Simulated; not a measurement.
Base system: CaO in the rock salt structure (space group Fm-3m, No. 225; a = 4.831 Å). Axes: x, y, z lie along the cube axes.

Level of theory: PBE, PAW, cutoff 420 eV, spin-orbit coupling left out.

Base values:

* **Valence-band top at Γ**: 0.00, 0.00, 0.00 eV
* **Band gap**: 3.66 eV
* **Pressure**: 0.01 GPa

Perturbation: compressive biaxial strain of 0.49 % in the plane normal to [110], as in epitaxy on a mismatched substrate; the out-of-plane cell vector and the atoms relax.

Question: Estimate the effect on the valence-band top at Γ.

Answer: The valence-band top at Γ (three highest levels, from the VBM) changes from 0.00, 0.00, 0.00 eV to 0.00, 0.00, -0.03 eV.

Question: What does the calculation give for the band gap after the change?

Answer: The band gap decreases by 0.02 eV to 3.64 eV.

Question: Estimate the effect on the pressure.

Answer: The pressure (mean of the normal stresses, compression positive) rises by 0.76 GPa, from 0.01 GPa to 0.77 GPa.

Question: What does the calculation give for the out-of-plane strain after the change?

Answer: The out-of-plane strain amounts to +0.27 %.

Question: What happens to the energy relative to the base?

Answer: The energy increases by 0.5 meV/atom.

No phonon test of stability was made.
